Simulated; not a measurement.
A stack in vacuum: Zr-slab (2×2) on HfS2 (√3×√3), started at antiparallel, shifted by (2/3,1/3) (HfS2 octahedral (1T); with S of the lower layer towards Zr of the upper; layers strained to one cell); the local minimum reached from a spacing of 2.9 Å, and another start can end elsewhere.

All values below come from PBE+D3(BJ) (plane waves to 420 eV, PAW). Spin–orbit coupling is left out. Its k-point mesh 6×6×1, Fermi–Dirac width 0.05 eV. A dipole correction is on.

Predict its spacing, binding and band alignment.


* **gap between facing atomic planes**: 1.86 Å
* **step of the vacuum level across the stack (top less bottom)**: -0.69 eV
* **in-plane strain of Zr-slab against the same thin slab relaxed alone**: -0.5 %
* **interaction energy of the frozen layers**: -162.8 meV/Å²
* **interaction energy without the D3 term at this geometry**: -106.8 meV/Å²
* **work functions of the lower and upper faces**: 4.98 and 4.29 eV
* **estimate of the barrier from a rigid shift of the sheet's edges**: withheld, since binding this strong or this close can mix the sheet's bands with the metal's
* **work function of the free Zr-slab face**: 4.14 eV
* **electron barrier by the Schottky–Mott rule, from the layers frozen as in the stack**: -0.82 eV
